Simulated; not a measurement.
A run: CaO with a change (biaxial strain +0.42 %, plane normal [111], relaxed out of plane); PBE, PAW, 420 eV (without spin-orbit coupling).

Input:

Input:
```yaml
crystal:
  lattice:
    - [3.430233195, 0, 0]
    - [1.7151165975, 2.9706690878, 0]
    - [1.7151165975, -0.9902230293, 2.7832025999]
  atoms:
    - { symbol: Ca, position: [0, 0, 0] }
    - { symbol: O, position: [0, 0.5, 0.5] }
basis: { ecutwfc: 420, ecutrho_ratio: 4, xc_grid: 2, fft_grid_basis: typed }
kpoints: { mp_grid: { grid: [12, 12, 12] } }
hamiltonian:
  xc: pbe
  dispersion: none
  pseudopotentials: { kind: paw }
scf: { occupations: { method: fermi_dirac, width: 0.05 } }
relax: { f_tol: 0.005, max_steps: 50, cell: { stress_tol: 0.01, fix: [a, b, gamma] } }
output: { forces: true, stress: true }
checkpoint: { write: state.ck, write_every: 1000 }
```

Output (explanatory and most iteration lines left out):

```
Relaxation: its limit of steps is 50 (relax.max_steps)
Pseudopotential: Ca, paw, valence charge 10
Pseudopotential: O, paw, valence charge 6
Crystal: 2 atoms, lattice volume = 28.361 Å³
Basis set: ecut = 420 eV, 537 PW (Γ), exchange–correlation on 48×48×48 points (8 copies of the dense FFT grid, shifted against one another)
Bands: 12, of which v1, the nominal top of the filled ones, is band 8 counted from 1 (7 counted from 0)
Symmetry: 12 space group operations
Space group: R-3m (ITA 166), of the structure as read, at distance tolerance 3.0e-5 Å
k-points: 189 of 1728
Functional: x = pbe(κ = 0.804, μ = 0.2195149727645171), c = pbe(β = 0.06672455060314922)
SCF iter   1: F=—  HF=-2387.722143 eV  |F-HF|=—  |Δ(HF+E_count)|=         —  Δρ=1.24e-3  dr2=3.73e-4  ethr=1.77e-3  ⟨swp⟩=7.0  Hψ=15992  notcnv=0
SCF iter   2: F=—  HF=-2387.722326 eV  |F-HF|=—  |Δ(HF+E_count)|=   1.83e-4  Δρ=2.29e-3  dr2=1.42e-3  ethr=2.33e-6  ⟨swp⟩=2.1  Hψ=5199  notcnv=0
SCF 1 converged in 7 iterations: F = -2387.722088 eV  dr2 = 4.40e-8
relax step   1: F+E_penalty+E_count = -2387.72208800 eV  Δ(F+E_penalty+E_count) = +0.000e0 eV  max|allowed force component| = 1.841e-30 eV/Å  Δτ_max = 0.0000 Å  P = -0.653 GPa  Ω = 28.361 Å³  fix = [a, b, gamma]  reactions: a -0.967, b -0.967 GPa  (7 SCF iters, dr2 threshold 1.00e-7 eV, accepted)
[... steps on the carried basis left out ...]
relax step   3: F+E_penalty+E_count = -2387.72209704 eV  Δ(F+E_penalty+E_count) = +4.926e-6 eV  max|allowed force component| = 7.363e-30 eV/Å  Δτ_max = 0.0000 Å  P = -0.639 GPa  Ω = 28.358 Å³  energy of the carried Pulay correction = +8.740e-6 eV  fix = [a, b, gamma]  reactions: a -0.959, b -0.959 GPa  (2 SCF iters, dr2 threshold 5.48e-10 eV, accepted)
Crystal: 2 atoms, lattice volume = 28.358 Å³
SCF iter   1: F=—  HF=-2387.722061 eV  |F-HF|=—  |Δ(HF+E_count)|=         —  Δρ=2.39e-6  dr2=5.35e-10  ethr=4.49e-6  ⟨swp⟩=2.6  Hψ=21002  notcnv=0
SCF iter   2: F=—  HF=-2387.722088 eV  |F-HF|=—  |Δ(HF+E_count)|=   2.67e-5  Δρ=1.81e-6  dr2=3.92e-10  ethr=3.34e-12  ⟨swp⟩=3.5  Hψ=5492  notcnv=0
SCF 4 converged in 5 iterations: F = -2387.722088 eV  dr2 = 3.68e-13
SCF converged after 5 iterations
Free energy (F): -2387.722088 eV
Internal energy: -2387.722088 eV  (E = F + TS)
E sigma→0 (E₀):  -2387.722088 eV
Fermi energy:    9.319845 eV
--- Forces (eV/Å), atoms counted from 1 ---
  atom   1  Ca     0.00000000     0.00000000     0.00000000
  atom   2  O      0.00000000     0.00000000     0.00000000
--- Stress (GPa, compression-positive) ---
       -0.959698       0.000000      -0.000000
        0.000000      -0.959698      -0.000000
        0.000000      -0.000000      -0.000828
  P = ⅓ Tr σ = -0.6401 GPa (-6.401 kbar)
--- Relaxed structure (3 steps of the walk, 3 accepted, 1 SCFs on fresh bases) ---
  cell:  # Å, volume = 28.3577 Å³
    - [3.43023319501463, 3.744568036781566e-42, -4.3777777867024085e-34]
    - [1.715116597507315, 2.9706690877873303, 1.7789214405880695e-11]
    - [1.715116597507315, -0.990223029279108, 2.7828662943237914]
  atoms:
    - { symbol: Ca, position: [0.0, 0.0, 0.0] }
    - { symbol: O, position: [1.1102230246251565e-16, 0.49999999999999983, 0.49999999999999994] }
```

Stability against distortions was not tested. The cell was made from CaO in the rock salt structure (space group Fm-3m, No. 225) by this change: biaxial strain +0.42 %, plane normal [111], relaxed out of plane.
